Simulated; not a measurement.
Consider O vacancy in TiO2 (Pbcn), charge state +2. Level of theory: PBE, PAW (plane waves to 420 eV).

Cell of 96 host sites held at the relaxed PBE lattice; the Γ point alone; Fermi-Dirac width 0.01 eV, spin-restricted; finite-size errors left in. No zero-point or tunnelling terms. The charge state is imposed; whether it is stable for some Fermi level was not computed. Forms of the defect that were not tried may lie lower.

Barriers: single points on a 2×2×2 k-point mesh shifted by half a step at the bands' geometries.

A. a nearby O atom hops onto the vacant site; the atom moves 2.84 Å along (-0.05, -0.26, -0.49) of the unit cell; the moving atom starts with neighbours Ti at 1.87, Ti at 1.94, Ti at 2.18 Å and ends with Ti at 1.89, Ti at 1.96, Ti at 2.13 Å; saddle order not checked.
B. a nearby O atom hops onto the vacant site; the atom moves 2.43 Å along (0.43, 0.22, 0.16) of the unit cell; the moving atom starts with neighbours Ti at 1.94, Ti at 1.97, Ti at 2.08 Å and ends with Ti at 1.94, Ti at 1.97, Ti at 2.08 Å; saddle order not checked, on a symmetry element.
C. a nearby O atom hops onto the vacant site; the atom moves 2.70 Å along (-0.01, 0.23, -0.48) of the unit cell; the moving atom starts with neighbours Ti at 1.89, Ti at 1.94, Ti at 2.13 Å and ends with Ti at 1.88, 2 Ti at 2.05 Å; saddle order not checked.
D. a nearby O atom hops onto the vacant site; the atom moves 2.33 Å along (0.40, 0.00, -0.29) of the unit cell; the moving atom starts with neighbours Ti at 1.91, Ti at 2.00, Ti at 2.03 Å and ends with Ti at 1.91, Ti at 2.00, Ti at 2.03 Å; saddle order not checked.
E. a nearby O atom hops onto the vacant site; the atom moves 2.66 Å along (-0.04, -0.48, -0.01) of the unit cell; the moving atom starts with neighbours Ti at 1.89, Ti at 2.00, Ti at 2.05 Å and ends with Ti at 1.89, Ti at 1.92, Ti at 2.21 Å; saddle order not checked.

A band can be held on a symmetry element, so unchecked saddle points there may be too high.

Problem. Order them by forward barrier (lowest first) at the level PBE, PAW.

Solution. B (0.45 eV), C (1.08 eV), E (1.20 eV), D (1.32 eV), A (1.44 eV)
